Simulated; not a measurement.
## 3 layers of ZrS2, started at antiparallel, shifted by (2/3,1/3) (ZrS2 octahedral (1T); facing atoms over hollows or bridges)

These are PBE+D3(BJ) (plane waves to 420 eV, PAW) values and carry that method's errors. No spin–orbit coupling; PBE gaps are too small against experiment. Its k-point mesh 9×9×1, Fermi–Dirac width 0.01 eV. A dipole correction is on.

| Property | Result |
|---|---|
| gap between facing atomic planes | 2.89, 2.89 Å |
| step of the vacuum level across the stack (top less bottom) | +0.09 eV |
| PBE gap over the mesh and listed points off it | 1.01 eV, indirect (lowest direct gap 1.59 eV) |
| valence and conduction edges under the vacuum level of the lower face | 6.33 and 5.32 eV |

```yaml
crystal:
  lattice:
    - [3.64892, 0.00000, 0.00000]
    - [-1.82446, 3.16006, 0.00000]
    - [0.00000, 0.00000, 32.90000]
  atoms:
    - { symbol: S, position: [0.66667, 0.33333, 0.27939] }
    - { symbol: Zr, position: [0.00000, 0.00000, 0.32370] }
    - { symbol: S, position: [0.33333, 0.66667, 0.36788] }
    - { symbol: S, position: [0.00000, 0.00000, 0.45583] }
    - { symbol: Zr, position: [0.66667, 0.33333, 0.50000] }
    - { symbol: S, position: [0.33333, 0.66667, 0.54417] }
    - { symbol: S, position: [0.66667, 0.33333, 0.63210] }
    - { symbol: Zr, position: [0.00000, 0.00000, 0.67630] }
    - { symbol: S, position: [0.33333, 0.66667, 0.72062] }
```
